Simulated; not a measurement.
Consider AlAs in the zinc blende structure (space group F-43m, No. 216; a = 5.6743 Å). Axes: x, y, z lie along the cube axes.

The values are results of an electronic-structure code, PBEsol, PAW, cutoff 420 eV, scalar-relativistic without spin-orbit coupling, earlier PAW set, not measurements.

Strains are applied to the cell and any free atomic positions relax; under biaxial strain the out-of-plane vector relaxes too.

One change was made to it. Results:

The energy rises by 20 meV/atom; the shortest interatomic distance increases by 3.0 pm to 248.7 pm.

### Question
Which change produced these results?
A. tensor shear ε_xy = −1.81 %
B. isotropic strain −1.79 %
C. tensor shear ε_yz = −0.72 %
D. biaxial strain +3.56 %, plane normal [111], relaxed out of plane
E. biaxial strain +3.74 %, plane normal [001], relaxed out of plane

### Answer
E, biaxial strain +3.74 %, plane normal [001], relaxed out of plane. For comparison, the energy relative to the base in the other runs: tensor shear ε_xy = −1.81 % gives +4.8 meV/atom; isotropic strain −1.79 % gives +16 meV/atom; tensor shear ε_yz = −0.72 % gives +0.8 meV/atom; biaxial strain +3.56 %, plane normal [111], relaxed out of plane gives +27 meV/atom.

No phonon test of stability was made.
